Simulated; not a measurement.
**GaSb, response to strain**

Consider GaSb in the zinc blende structure (space group F-43m, No. 216; a = 6.1324 Å).

Strains are applied to the cell and any free atomic positions relax.

Calculations: r2SCAN (PAW; 500 eV plane waves; no spin-orbit coupling).

Candidates:
(a) isotropic strain +0.50 %
(b) isotropic strain +2.50 %
(c) isotropic strain +2.00 %

Notes on the quantities. energy relative to the base: free energy F.

### Question
Order them by energy relative to the base, highest first.

### Answer
(b) isotropic strain +2.50 % (+24 meV/atom), (c) isotropic strain +2.00 % (+16 meV/atom), (a) isotropic strain +0.50 % (+1.0 meV/atom)

Whether these cells are dynamically stable was not tested. The final runs are not spin-polarised.
